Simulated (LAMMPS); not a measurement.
Consider a symmetric tilt boundary about [001] in Ni (fcc), boundary plane (830) of one grain on (8-30) of the other (0 K).

Level of theory: classical force field (static), pair style eam/alloy, file NiAlH_jea.eam.alloy; code LAMMPS.

Starting crystal:

Space group Fm-3m (No. 225); a = 3.520 Å, b = 3.520 Å, c = 3.520 Å, α = 90.00°, β = 90.00°, γ = 90.00°

```
atom  site  symmetry       x       y       z
----  ----  --------  ------  ------  ------
Ni      4a      m-3m  0.0000  0.0000  0.0000
```

Q: What does the simulation give for the excess volume per boundary area?

A: excess volume per boundary area: 0.43 Å.
